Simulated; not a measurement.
MoS2 (2H layers), cell Mo32S64, begun in the crystal structure [in the run: it stayed crystalline; mean temperature 728 K (target 750 K)]; MD at a mean temperature of 728 K and a mean pressure of -0.2 GPa, 1.8 ps sampled (in preparation the cell's angles were held), k-points: Γ only, no spin polarisation or spin-orbit coupling.

Prepared at the same level. On the run's last frame a denser k-mesh moved the forces by 0.024 eV/Å rms, the static pressure by -0.39 GPa and the free energy by -16 meV/atom, which is about how far such values are converged. Warnings of the run: stress scf threshold loose, symmetry auto disabled.

Problem. What is the computed first peak of g(S-S); Kohn-Sham gap at the supercell's Γ point, along the run (PBE + D3(BJ))?

Solution. 
* **first peak of g(S-S)**: 3.17 Å, height 4.9
* **Kohn-Sham gap at the supercell's Γ point, along the run**: mean 0.76 eV, spread 0.03, from 0.66 to 0.83 eV
